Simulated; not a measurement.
The reference is BP in the zinc blende structure (space group F-43m, No. 216; a = 4.548 Å). Axes: x, y, z lie along the cube axes.

(Cell as relaxed with PBE.)

Levels (PAW, earlier PAW set): PBE (420 eV, no SOC); PBEsol (420 eV, spin-orbit coupling left out).

Each level relaxes its own structure.

| base | PBE | PBEsol |
|---|---|---|
| volume per atom | 11.76 Å³ | 11.54 Å³ |
| lattice parameter a | 4.548 Å | 4.520 Å |
| band gap | 1.25 eV | 1.11 eV |

The change: the cell is compressed by 1.63 % along z with no lateral relaxation; the atoms relax in the strained cell.

| quantity | PBE | PBEsol |
|---|---|---|
| smallest direct gap | 3.25 eV | (withheld) |
| shift of the gap caused by the change | -0.27 eV | (withheld) |
| shortest interatomic distance | 1.959 Å | (withheld) |
| band gap | 0.98 eV | (withheld) |

Problem. Given the PBE results, estimate those of PBEsol.

Solution. 
- smallest direct gap, PBEsol: 3.24 eV
- shift of the gap caused by the change, PBEsol: -0.27 eV
- shortest interatomic distance, PBEsol: 1.947 Å
- band gap, PBEsol: 0.84 eV

PBE's smallest direct gap lies 0.01 eV above PBEsol's; PBE's shortest interatomic distance lies 0.012 Å above PBEsol's (0.6 %); PBE's band gap lies 0.14 eV above PBEsol's; the two agree on the shift of the gap caused by the change. Neither level is exact; PBEsol is the comparison here, not a measurement.

Semilocal Kohn–Sham gaps tend to fall short of experiment. No phonon test of stability was made.
